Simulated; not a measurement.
A 49-atom cell of N interstitial in hcp Ru, charge 0, off equilibrium (a step of a relaxation). These are PBE, PAW (plane waves to 420 eV) values and carry that method's errors. 4×4×4 shifted k-points, no spin polarisation. The relaxation began from host sites. No random moves were made, so the site's symmetry is held. Other starts of this defect can end lower.

```
49
Lattice="8.164 0.000 0.000 0.000 9.427 0.000 0.000 0.000 8.586" Properties=species:S:1:pos:R:3 pbc="T T T"
Ru     0.000     1.571     1.073
Ru     0.000     3.143     3.220
Ru     1.361     0.786     3.220
Ru     1.361     3.927     1.073
Ru     0.000     1.571     5.366
Ru     0.000     3.143     7.513
Ru     1.361     0.786     7.513
Ru     1.361     3.927     5.366
Ru     0.000     6.284     1.073
Ru     0.000     7.856     3.220
Ru     1.361     5.500     3.220
Ru     1.361     8.641     1.073
Ru     0.000     6.284     5.366
Ru     0.000     7.856     7.513
Ru     1.361     5.500     7.513
Ru     1.361     8.641     5.366
Ru     2.721     1.571     1.073
Ru     2.721     3.143     3.220
Ru     4.082     0.786     3.220
Ru     4.082     3.927     1.073
Ru     2.721     1.571     5.366
Ru     2.721     3.143     7.513
Ru     4.082     0.786     7.513
Ru     4.082     3.927     5.366
Ru     2.721     6.284     1.073
Ru     2.721     7.856     3.220
Ru     4.082     5.500     3.220
Ru     4.082     8.641     1.073
Ru     2.721     6.284     5.366
Ru     2.721     7.856     7.513
Ru     4.082     5.500     7.513
Ru     4.082     8.641     5.366
Ru     5.443     1.571     1.073
Ru     5.443     3.143     3.220
Ru     6.803     0.786     3.220
Ru     6.803     3.927     1.073
Ru     5.443     1.571     5.366
Ru     5.443     3.143     7.513
Ru     6.803     0.786     7.513
Ru     6.803     3.927     5.366
Ru     5.443     6.284     1.073
Ru     5.443     7.856     3.220
Ru     6.803     5.500     3.220
Ru     6.803     8.641     1.073
Ru     5.443     6.284     5.366
Ru     5.443     7.856     7.513
Ru     6.803     5.500     7.513
Ru     6.803     8.641     5.366
N      0.000     4.713     0.000
```

Task: Which atoms (counted from 1) feel the largest forces, and how much energy is released by the end of this relaxation?

Result: 
```json
[
 {"atom": "Ru6", "Fx": "0.00", "Fy": "-3.12", "Fz": "-1.91", "size (eV/Å)": "3.66"},
 {"atom": "Ru9", "Fx": "0.00", "Fy": "3.12", "Fz": "1.91", "size (eV/Å)": "3.66"},
 {"atom": "Ru15", "Fx": "2.72", "Fy": "1.53", "Fz": "-1.90", "size (eV/Å)": "3.65"},
 {"atom": "Ru4", "Fx": "2.72", "Fy": "-1.53", "Fz": "1.90", "size (eV/Å)": "3.65"},
 {"atom": "Ru47", "Fx": "-2.72", "Fy": "1.53", "Fz": "-1.90", "size (eV/Å)": "3.65"},
 {"atom": "Ru36", "Fx": "-2.72", "Fy": "-1.53", "Fz": "1.90", "size (eV/Å)": "3.65"}
]
```
Relaxation lowers the energy by 1.29 eV.
